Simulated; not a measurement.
The reference is Mg$_{3}$Sb$_{2}$ (space group P-3m1, No. 164).

```xyz
5
Lattice="4.5959 0.0000 0.0000 -2.2980 3.9802 0.0000 0.0000 0.0000 7.2718" Properties=species:S:1:pos:R:3 pbc="T T T"
Sb     0.0000     2.6535     1.6419
Sb     2.2980     1.3267     5.6298
Mg     0.0000     0.0000     0.0000
Mg     0.0000     2.6535     4.5983
Mg     2.2980     1.3267     2.6734
```

Computed with PBE (PAW, without spin-orbit coupling), earlier PAW set.

One change was made to it. Results:

The band gap changes from 0.15 eV to zero; the shortest interatomic distance falls by 0.836 bohr to 4.544 bohr; the density goes up by 1.28 g/cm³, from 3.95 g/cm³ to 5.23 g/cm³; the c/a ratio grows by 0.146 to 1.728.

Question: Which of these changes matches the shifts?
A) Sb → Fe
B) Mg → Be
C) Mg → Ta

Answer: B, Mg → Be. For comparison, the shortest interatomic distance in the other runs: Mg → Ta gives 5.324 bohr; Sb → Fe gives 4.826 bohr.

The magnetic state is the one reached from the starting moments; the real material's order can differ, and small cells can't hold many antiferromagnetic ones. Spin-orbit coupling, missing from the scalar runs, can matter with Sb. Stability against distortions was not tested. As relaxed here, Be3Sb2, Ta3Sb2 and Mg3Fe2 are hypothetical phases, not in the database extracts checked. Spin-polarised in the final run: Mg3Fe2; the other runs are not. An odd electron count without spin: Ta3Sb2. Mg3Fe2 changed shape or symmetry markedly on relaxing and may have left the parent's structure type. Ta3Sb2 has a high density of states at the Fermi level and may be magnetic at this level. A zero or small gap of Mg3Sb2 can be the functional's error rather than a property of the material.
